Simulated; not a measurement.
**A computed series for TlCl: response to strain**

The reference is TlCl in the CsCl type structure (space group Pm-3m, No. 221; a = 3.769 Å). Axes: x, y, z lie along the cube axes.

Strains are applied to the cell and any free atomic positions relax.

Level of theory: PBEsol, PAW, 420 eV (no spin-orbit coupling).

Notes on the quantities. energy relative to the base: free energy F; pressure: mean of the normal stresses, compression positive.

| variant | energy relative to the base | band gap | pressure | shortest interatomic distance | hole mass |
|---|---|---|---|---|---|
| base | 0 meV/atom | 1.79 eV | -0.01 GPa | 3.264 Å | 0.21 mₑ along k, 0.54 mₑ across (at X) |
| tensor shear ε_xy = +0.86 % | +0.3 meV/atom | 1.79 eV | 0.01 GPa | 3.246 Å | 0.21 mₑ along k, 0.55 mₑ across (at X) |
| tensor shear ε_xy = +0.29 % | 0.0 meV/atom | 1.79 eV | 0.00 GPa | 3.258 Å | 0.21 mₑ along k, 0.54 mₑ across (at X) |
| tensor shear ε_xy = +1.14 % | +0.5 meV/atom | 1.79 eV | 0.02 GPa | 3.239 Å | 0.21 mₑ along k, 0.55 mₑ across (at X) |
| tensor shear ε_xy = +1.43 % | +0.7 meV/atom | 1.79 eV | 0.03 GPa | 3.233 Å | 0.20 mₑ along k, 0.55 mₑ across (at X) |
| tensor shear ε_xy = +0.57 % | +0.1 meV/atom | 1.79 eV | 0.00 GPa | 3.252 Å | 0.21 mₑ along k, 0.55 mₑ across (at X) |
| tensor shear ε_xy = +2.00 % | +1.4 meV/atom | 1.78 eV | 0.07 GPa | 3.221 Å | 0.20 mₑ along x, 0.58 mₑ along y, 0.54 mₑ along z (at X) |
| tensor shear ε_xy = +1.71 % | +1.1 meV/atom | 1.78 eV | 0.05 GPa | 3.227 Å | 0.20 mₑ along k, 0.55 mₑ across (at X) |

With Tl present, leaving out spin-orbit coupling can change the band edges. Effective masses come from finite differences of ±0.01 Å⁻¹. Along k means along the line from Γ to the band edge. Whether these cells are dynamically stable was not tested.
